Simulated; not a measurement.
How the formation enthalpy of zinc-blende LiH (model structure) moves with the method

No measured value is used here.

| level (code) | value (eV/atom) |
|---|---|
| LDA | -0.475 |
| PBE | -0.369 |
| PBEsol | -0.381 |
| r²SCAN | … |
| HSE06 | -0.400 |
| PBE0 | … |

Problem. Complete the blanks.

Solution. 
- r²SCAN, value (eV/atom): -0.418
- PBE0, value (eV/atom): -0.410

HSE06, PBE0: hybrids on metals are sensitive to the k mesh and can open a false gap. Values are at the level's own relaxed cell; PBE0 at the r²SCAN cell. The program's density-functional and Hartree–Fock values are scalar-relativistic unless marked +SOC, with PAW data made under PBE.

A model structure was made by putting elements into a prototype or built by hand; it is no filed structure, need not be a known phase, and can be a saddle point held by its symmetry.
